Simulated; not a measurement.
# Effect of strain tensor (xx, yy, zz, yz, xz, xy) = (−0.36, −1.54, +2.62, +1.49, −1.28, +1.04) % on LaAlO3

Take LaAlO3 (space group R-3c, No. 167; a = 5.367 Å, c = 13.108 Å (hexagonal axes)) as the base. Axes: x lies along a and z along c of the hexagonal cell.

Perturbation: the symmetric strain tensor [-0.0036 0.0103 -0.0128; 0.0103 -0.0154 0.0149; -0.0128 0.0149 0.0262], atoms relaxed at fixed cell.

The values are results of DFT with r2SCAN, PAW potentials and a 500 eV plane-wave cutoff, no SOC, earlier PAW set, not measurements. Γ-centred 8×8×8 mesh, Fermi–Dirac width 0.05 eV.

The volume per atom goes up by 0.07 Å³ (10.90 Å³ → 10.97 Å³) and the space group goes from R-3c (No. 167) to P-1 (No. 2). The shortest interatomic distance shrinks by 0.034 Å to 1.868 Å and the energy goes up by 15 meV/atom. The pressure (mean of the normal stresses, compression positive) goes from zero to -0.77 GPa and the band gap decreases by 0.34 eV (4.38 eV → 4.04 eV). The gap character is direct at Γ and the valence-band top at Γ (three highest levels, from the VBM) is 0.00, -0.20, -0.30 eV. The valley order (the lowest conduction-band minima on the path, energy above the VBM, named in the base's zone) becomes Γ 4.04 eV; F (0, 1/2, 1/2) 5.02 eV; F (1/2, 1/2, 0) 5.03 eV (base: Γ 4.38 eV) and the largest internal atomic displacement amounts to 0.284 Å. The stress (xx, yy, zz, yz, xz, xy; compression positive) amounts to (0.13, 4.81, -7.25, -3.53, 2.13, -2.41) GPa.

Final structure:

```yaml
crystal:
  lattice:
    - [2.63396, 1.61813, 4.47247]
    - [-2.71375, 1.56258, 4.54117]
    - [-0.08800, -2.98605, 4.43779]
  atoms:
    - { symbol: La, position: [0.25090, 0.24771, 0.25050] }
    - { symbol: La, position: [0.74910, 0.75229, 0.74950] }
    - { symbol: Al, position: [0.00000, 0.00000, 0.00000] }
    - { symbol: Al, position: [0.50000, 0.50000, 0.50000] }
    - { symbol: O, position: [0.77852, 0.72162, 0.26371] }
    - { symbol: O, position: [0.27932, 0.73693, 0.76344] }
    - { symbol: O, position: [0.75002, 0.20744, 0.74972] }
    - { symbol: O, position: [0.22148, 0.27838, 0.73629] }
    - { symbol: O, position: [0.72068, 0.26307, 0.23656] }
    - { symbol: O, position: [0.24998, 0.79256, 0.25028] }
```

Cost of the whole job for the changed cell (relaxation, final SCF and bands): around 18 core-minutes (rough).

Stability against distortions was not tested. Labels are those of the standard path for the cell's own space group.
